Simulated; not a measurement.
Relaxation of the outer planes of the (30-32) surface of hcp Sc in its 1x1 cell, outermost plane spacing 0.90 Å in the ideal cut.

These are PBE (plane waves to 420 eV, PAW) values and carry that method's errors.

Set-up: 24 atoms, 9.9 Å thick at the start (thin: gaps and levels are the slab's own); mesh 11x3x1; 0.1 eV smearing; dipole correction on; all atoms relaxed; symmetry of the start imposed; no spin, no spin-orbit, no U.

```json
[
 {"plane": "1", "atoms": "2 Sc", "bulk spacing to the next (Å)": "0.898", "relaxed spacing (Å)": "0.883", "change (%)": "-1.7", "rumpling (Å)": "0.03"},
 {"plane": "2", "atoms": "2 Sc", "bulk spacing to the next (Å)": "0.898", "relaxed spacing (Å)": "0.905", "change (%)": "0.8", "rumpling (Å)": "0.00"}
]
```
